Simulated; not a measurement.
## Effect of biaxial strain −0.70 %, plane normal [001], relaxed out of plane on FeP2

The reference is FeP2 (space group Pnnm, No. 58; a = 4.919 Å, b = 5.581 Å, c = 2.685 Å; non-magnetic; a cell from a computed database, its experimental status unchecked). Axes: x, y, z lie along a, b, c of the conventional cell.

Now apply this change: biaxial strain −0.70 %, plane normal [001], relaxed out of plane (Cartesian); in-plane vectors clamped, the third vector and the atoms free.

All numbers come from PBEsol (plane waves to 420 eV, PAW, no spin-orbit coupling). Γ-centred 7×6×12 mesh, Fermi–Dirac width 0.05 eV.

The volume per atom decreases by 0.13 Å³, from 12.28 Å³ to 12.15 Å³ and the space group remains Pnnm (No. 58). The shortest interatomic distance falls by 0.0292 bohr, from 4.184 bohr to 4.154 bohr and the pressure (mean of the normal stresses, compression positive) goes from zero to 2.65 GPa. The band gap rises by 0.01 eV (0.41 eV → 0.42 eV) (an upper bound: an edge found on the path is not a true extremum; the changed cell) and the out-of-plane strain amounts to +0.34 %. The mean in-plane stress (compression positive) amounts to +4.0 GPa.

Stability against distortions was not tested. Seeded moments were not kept for the base. The final runs are not spin-polarised.

The program is a code for electronic structure.
